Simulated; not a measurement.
Seebeck coefficient (μV/K, mean over directions) of n-type NaH (Fm-3m) against carrier density, PBEsol, rigid bands. Computed gap 3.61 eV; densities at which minority carriers matter at this gap, or further valleys turn the trend, are left out. Conductivity mass 0.47 mₑ (harmonic mean over directions), N_c = 4.7e19 cm⁻³ at 300 K.

| electron density | 300 K | 500 K |
|---|---|---|
| 1e16 cm⁻³ | -945 | -1011 |
| 1e17 cm⁻³ | ? | -812 |
| 1e18 cm⁻³ | -548 | -614 |
| 3e18 cm⁻³ | -454 | ? |
| 1e19 cm⁻³ | -351 | -416 |
| 3e19 cm⁻³ | -260 | -323 |
| 1e20 cm⁻³ | -166 | -225 |
| 3e20 cm⁻³ | -96 | -143 |
| 1e21 cm⁻³ | ? | -74 |

What belongs in the gaps?


- 1e17 cm⁻³, 300 K: -746
- 3e18 cm⁻³, 500 K: -520
- 1e21 cm⁻³, 300 K: -46

Rigid bands with a gap fixed in temperature, one relaxation time for all states, no polarons or phonon drag, and whether or not such doping can be reached. Spin-orbit coupling is left out.

NaH (Fm-3m) is the rock-salt structure, the known phase at ambient conditions, here with the cell relaxed in PBEsol.
